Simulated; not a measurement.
BeTe in the zinc blende type, held in plane at the (001) lattices named and relaxed along the normal. Left out are strains over 5 % and unequal in-plane strains.

Levels used, each named beside its values: PBE (plane waves to 420 eV, PAW); r2SCAN (plane waves to 500 eV, PAW); PBE with spin-orbit coupling (plane waves to 420 eV, PAW); HSE06 (plane waves to 420 eV, PAW); HSE06 with spin-orbit coupling (plane waves to 420 eV, PAW). Geometries and values that name no level are of the first. Values not marked SOC have no spin–orbit coupling. HSE06 ran on meshes of its own (5×5×4, 4×4×3); its edges and gaps are taken over the mesh and over extra points off it, mostly where PBE has its edges.

```json
[
 {"in-plane lattice of": "Si", "in-plane strain (%)": "-3.390", "strain along the normal (%)": "2.49"},
 {"in-plane lattice of": "BeTe -3 %", "in-plane strain (%)": "-2.990", "strain along the normal (%)": "2.20"},
 {"in-plane lattice of": "BeTe -1 %", "in-plane strain (%)": "-0.9900", "strain along the normal (%)": "0.76"},
 {"in-plane lattice of": "ZnSe -2 %", "in-plane strain (%)": "-0.8000", "strain along the normal (%)": "0.59"},
 {"in-plane lattice of": "BeTe +1 %", "in-plane strain (%)": "1.010", "strain along the normal (%)": "-0.80"},
 {"in-plane lattice of": "ZnSe", "in-plane strain (%)": "1.220", "strain along the normal (%)": "-0.94"},
 {"in-plane lattice of": "GaAs", "in-plane strain (%)": "1.480", "strain along the normal (%)": "-1.14"},
 {"in-plane lattice of": "Ge", "in-plane strain (%)": "1.820", "strain along the normal (%)": "-1.37"},
 {"in-plane lattice of": "BeTe +3 %", "in-plane strain (%)": "3.010", "strain along the normal (%)": "withheld"},
 {"in-plane lattice of": "ZnSe +2 %", "in-plane strain (%)": "3.250", "strain along the normal (%)": "-2.50"}
]
```

### Question
Fit y = a + b x to the rows shown by least squares, with x the second column and y the third, and predict the withheld row.

### Answer
The fit gives a = -0.028 and b = -0.750, with a root-mean-square miss of 0.024 on the rows shown. At x = 3.010 it predicts -2.29; the run gives -2.33, a miss of +0.04.
